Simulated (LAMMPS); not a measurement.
MD of KI (rock salt) at zero pressure over temperature, 1728 atoms; each row names its start.

All values are model results, not measurements: classical MD, pair style eim, file ffield.eim, run in LAMMPS.

```tsv
T (K), start	state	volume	enthalpy	first peak of g(r), I-K	coordination number of I by K
100, crystal	crystal; no diffusion seen in 30 ps	43.9390 ± 0.0004 Å³/atom	-2.6969 ± 0.0001 eV/atom	3.53 Å, height 35.7	6.00 (counted to 4.74 Å)
300, crystal	crystal; no diffusion seen in 30 ps	44.1583 ± 0.0006 Å³/atom	-2.6446 ± 0.0001 eV/atom	3.53 Å, height 22.7	6.00 (counted to 4.78 Å)
430, crystal	crystal; no diffusion seen in 30 ps	44.309 ± 0.001 Å³/atom	-2.6098 ± 0.0001 eV/atom	3.53 Å, height 18.7	6.00 (counted to 4.78 Å)
570, crystal	crystal; no diffusion seen in 30 ps	44.468 ± 0.001 Å³/atom	-2.5723 ± 0.0001 eV/atom	3.53 Å, height 16.5	6.00 (counted to 4.78 Å)
710, crystal	crystal; no diffusion seen in 30 ps	44.637 ± 0.001 Å³/atom	-2.5344 ± 0.0002 eV/atom	3.53 Å, height 15.2	6.00 (counted to 4.82 Å)
860, crystal	crystal; no diffusion seen in 30 ps	44.819 ± 0.002 Å³/atom	-2.4927 ± 0.0002 eV/atom	3.53 Å, height 13.4	6.00 (counted to 4.82 Å)
1000, crystal	crystal; no diffusion seen in 30 ps	44.999 ± 0.005 Å³/atom	-2.4543 ± 0.0005 eV/atom	3.53 Å, height 12.4	6.00 (counted to 4.82 Å)
```

Measured melting point: 954.1 K (chemicals 1.5.2 (Python package), Misc/Physical Constants of Inorganic Compounds.csv; one source, unchecked).

Caution (rows 430, crystal; 570, crystal; 710, crystal; 860, crystal; 1000, crystal): a run this short can hold a crystal over, or a liquid under, the potential's own melting point, which these runs don't give.

From the crystal rows between 100 and 430 K, estimate the mean linear expansion coefficient and the heat capacity. The slope of ln V over three gives 8.5 × 10^-6 /K, and dH/dT = 3.1 kB/atom. Nuclei are classical here, so the heat capacity stays near 3 kB/atom, where a real crystal's falls off below its Debye temperature.

States go by the mean squared displacement: a species diffuses where it passes 1.5 Å², still rises and gives D over 1e-6 cm²/s; a crystal has left its structure where atoms lie 0.35 Å off their sites on average or a cubic box changes its shape by 3 %, or the axial ratios of another lie 8 % off the starting cell's, which the potential's own relaxation can also do.

The ± values are statistical; the model's systematic error is not in them.
